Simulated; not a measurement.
Take V2O3 in the corundum structure (space group R-3c, No. 167; a = 4.973 Å, c = 14.009 Å (hexagonal axes); ferromagnetic) as the base.

Computed with r2SCAN (PAW, scalar-relativistic without spin-orbit coupling).

Base values:

The pressure is 0.0 GPa.

One thing is altered: an isotropic linear strain of +2.37 %; the atoms relax in the strained cell.

**Question.** What happens to the pressure and largest internal atomic displacement?

**Answer.** The pressure (mean of the normal stresses, compression positive) goes from zero to -14.0 GPa; the largest internal atomic displacement is 0.014 Å.

Other magnetic orders, which the real material may have, were not ruled out. Whether these cells are dynamically stable was not tested. No Hubbard U is applied, and correlation can decide whether such a compound is a metal.
